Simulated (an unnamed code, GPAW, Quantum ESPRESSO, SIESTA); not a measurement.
One structure in several programs: AuZn (Cm, 2 atoms in the cell)

Self-consistent single point.

```yaml
crystal:
  lattice:
    - [3.15000, 0.00000, 0.00000]
    - [0.00000, 3.15000, 0.00000]
    - [0.00000, 0.00000, 3.15000]
  atoms:
    - { symbol: Zn, position: [0.50351, 0.50362, 0.50110] }
    - { symbol: Au, position: [0.99649, 0.99638, 0.99890] }
```

Shared settings, as the unnamed code writes them: kpoints.mp_grid.grid = 3 3 3; scf.occupations.method = fermi_dirac; scf.occupations.width = 0.01 Ry. Potentials and cutoffs stand in the table.

| code | model | pressure (GPa) | largest force (eV/Å) | cutoff |
|---|---|---|---|---|
| unnamed code | PBE, default PAW files | 2.22 | 0.133 | default |
| SIESTA | GGA PBE, numerical atomic orbitals TZP, PseudoDojo PBE standard norm-conserving potentials (rewritten from UPF to PSML) | 0.46 | 0.166 | grid 400 Ry |
| GPAW | PBE, GPAW PAW datasets PBE (gpaw-data 1.0.1) | 2.84 | 0.136 | 850 eV |
| Quantum ESPRESSO | PBE, GBRV 1.5 ultrasoft (PBE) pseudopotentials | 1.72 | 0.134 | 50 Ry |

On the unnamed code's run: spin-orbit coupling is off.

The spread over the programs that give each value: pressure within 2.38 GPa; largest force within 0.033 eV/Å.

SIESTA uses small atom-centred bases, whose incompleteness enters pressures, forces and empty levels differently from a plane-wave cutoff. The unnamed code's pressure is given at a fixed set of plane waves, as the other plane-wave codes print theirs; with its correction for the finite basis it is 2.32 GPa. In the pressure, SIESTA (by 1.76) lies more than 1 GPa from the median of the plane-wave programs.

On the base mesh (6 6 6) the same programs gave: the unnamed code pressure 4.58 GPa; Quantum ESPRESSO pressure 4.08 GPa; GPAW pressure 5.04 GPa; SIESTA pressure 2.56 GPa.

The values differ from the base mesh's, so the mesh still matters here: the table compares the programs at equal settings.

The starting cell has typed, rounded lattice constants, without a prior relaxation at this level. Its atoms were displaced at random from the sites of space group no. 221.

Left out of this page: ABINIT and FLEUR (with a known weakness of the program); CP2K (on another mesh); Elk (not drawn, or without a comparable value).

Keys are those of the unnamed code.
